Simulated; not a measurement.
TiSi2: response to strain

Base system: TiSi₂ (space group Cmcm, No. 63; a = 3.546 Å, b = 13.565 Å, c = 3.580 Å). Axes: x, y, z lie along a, b, c of the conventional cell.

Strains are applied to the cell and any free atomic positions relax; under biaxial strain the out-of-plane vector relaxes too; under stress the whole cell relaxes.

All numbers come from plane-wave PAW DFT at the PBE level (unnamed code 420 eV), scalar-relativistic without spin-orbit coupling, earlier PAW set.

Notes on the quantities. pressure: mean of the normal stresses, compression positive.

| change | pressure | shortest interatomic distance | space group |
|---|---|---|---|
| base | 0.0 GPa | 2.404 Å | Cmcm (No. 63) |
| biaxial strain −3.74 %, plane normal [001], relaxed out of plane | 7.2 GPa | 2.409 Å | Cmcm (No. 63) |
| biaxial strain +0.38 %, plane normal [001], relaxed out of plane | -0.6 GPa | 2.404 Å | Cmcm (No. 63) |
| biaxial strain +2.28 %, plane normal [001], relaxed out of plane | -3.4 GPa | 2.407 Å | Cmcm (No. 63) |
| biaxial strain +4.91 %, plane normal [001], relaxed out of plane | -6.6 GPa | 2.414 Å | Cmcm (No. 63) |
| isotropic strain +3.27 % | -10.4 GPa | 2.449 Å | Cmcm (No. 63) |
| uniaxial strain ε_xx = −1.94 % | 2.9 GPa | 2.397 Å | Cmcm (No. 63) |
| uniaxial stress, 5 GPa tension along z | – | 2.420 Å | Cmcm (No. 63) |
| tensor shear ε_yz = −1.16 % | 0.1 GPa | 2.385 Å | C2/m (No. 12) |

Without a gap, meshes like the base's 14×14×13 leave anisotropic stresses uncertain by several tenths of a GPa, and small strain energies with them. Stability under load was not tested beyond the relaxation. All final runs are without spin polarisation.
